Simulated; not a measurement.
## ZnF2, response to strain

Consider ZnF2 in the rutile structure (space group P4_2/mnm, No. 136; a = 4.717 Å, c = 3.129 Å). Axes: x, y, z lie along a, b, c of the conventional cell.

Strains are applied to the cell and any free atomic positions relax.

All numbers come from PBEsol, scalar-relativistic without spin-orbit coupling.

Notes on the quantities. energy relative to the base: free energy F.

| uniaxial strain ε_zz (%) | energy relative to the base (meV/atom) |
|---|---|
| -3 | 6.7 |
| -2.4 | ? |
| -1.8 | 2.4 |
| -1.2 | 1.0 |
| -0.6 | 0.2 |
| 0 | 0.0 |

Task: Fit ΔE = Aε² + Bε³ (ε in %) to the rows shown and predict the withheld row.

Result: Least squares on the printed values gives A = 0.705 and B = -0.013 meV/atom (largest residual 0.1 meV/atom); this predicts 4.2 meV/atom, and the run gives 4.3 meV/atom, in agreement.

Whether these cells are dynamically stable was not tested.
